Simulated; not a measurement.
## Response to strain in InN

Consider InN in the zinc blende structure (space group F-43m, No. 216; a = 5.0494 Å). Axes: x, y, z lie along the cube axes.

Strains are applied to the cell and any free atomic positions relax; under biaxial strain the out-of-plane vector relaxes too; under stress the whole cell relaxes.

Computed with PBE (PAW; 420 eV plane waves; scalar-relativistic without spin-orbit coupling), earlier PAW set.

Notes on the quantities. energy relative to the base: free energy F; pressure: mean of the normal stresses, compression positive.

| variant | volume per atom | energy relative to the base | pressure |
|---|---|---|---|
| base | 16.09 Å³ | 0 meV/atom | 0.0 GPa |
| biaxial strain −4.18 %, plane normal [001], relaxed out of plane | ___ | +26 meV/atom | 4.3 GPa |
| biaxial strain −1.43 %, plane normal [001], relaxed out of plane | 15.92 Å³ | +2.8 meV/atom | 1.3 GPa |
| biaxial strain +2.40 %, plane normal [110], relaxed out of plane | 16.60 Å³ | +13 meV/atom | ___ |
| uniaxial strain ε_xx = −5.62 % | 15.19 Å³ | +26 meV/atom | 7.8 GPa |
| uniaxial strain ε_zz = −0.99 % | 15.93 Å³ | +0.8 meV/atom | 1.2 GPa |
| tensor shear ε_xz = +0.32 % | 16.09 Å³ | +0.2 meV/atom | 0.0 GPa |
| tensor shear ε_xy = +1.30 % | 16.09 Å³ | +2.6 meV/atom | 0.0 GPa |
| uniaxial stress, 1 GPa tension along z | 16.13 Å³ | +0.6 meV/atom | – |
| uniaxial stress, 2 GPa compression along z | 15.99 Å³ | +3.0 meV/atom | – |

Task: Complete the table.

Result: 
- biaxial strain −4.18 %, plane normal [001], relaxed out of plane, volume per atom: 15.52 Å³
- biaxial strain +2.40 %, plane normal [110], relaxed out of plane, pressure: -3.5 GPa

A biaxial case was relaxed in a doubled cell and then solved in the primitive one. A case with no gap was solved on a k-mesh chosen for an insulator, which is coarse for it. Beyond what the load breaks, stability against distortions was not tested. The final runs are not spin-polarised. This is not the structure that InN has at room temperature and ambient pressure.
